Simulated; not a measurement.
**TiO2, response to strain**

Take TiO$_{2}$ in the rutile structure (space group P4_2/mnm, No. 136; a = 4.5912 Å, c = 2.9390 Å) as the base. Axes: x, y, z lie along a, b, c of the conventional cell.

Strains are applied to the cell and any free atomic positions relax; under biaxial strain the out-of-plane vector relaxes too.

Method: PBEsol, spin-orbit coupling left out.

Notes on the quantities. in-plane stress: mean in-plane stress (compression positive).

```json
[
 {"variant": "base", "in-plane stress": "–", "width of the top valence band": "1.65 eV", "volume per atom": "10.33 Å³", "band gap": "1.87 eV"},
 {"variant": "biaxial strain +0.60 %, plane normal [001], relaxed out of plane", "in-plane stress": "-2.2 GPa", "width of the top valence band": "1.62 eV", "volume per atom": "10.41 Å³", "band gap": "1.88 eV"},
 {"variant": "biaxial strain +1.20 %, plane normal [001], relaxed out of plane", "in-plane stress": "-4.2 GPa", "width of the top valence band": "1.59 eV", "volume per atom": "10.50 Å³", "band gap": "1.89 eV"},
 {"variant": "biaxial strain +2.40 %, plane normal [001], relaxed out of plane", "in-plane stress": "-8.0 GPa", "width of the top valence band": "1.49 eV", "volume per atom": "?", "band gap": "1.93 eV"},
 {"variant": "biaxial strain +3.00 %, plane normal [001], relaxed out of plane", "in-plane stress": "-9.7 GPa", "width of the top valence band": "?", "volume per atom": "10.77 Å³", "band gap": "1.95 eV"}
]
```

Problem. Fill in the withheld entries from the trend.

Solution. 
- biaxial strain +2.40 %, plane normal [001], relaxed out of plane, volume per atom: 10.68 Å³
- biaxial strain +3.00 %, plane normal [001], relaxed out of plane, width of the top valence band: 1.46 eV

Whether these cells are dynamically stable was not tested. The final runs are not spin-polarised.
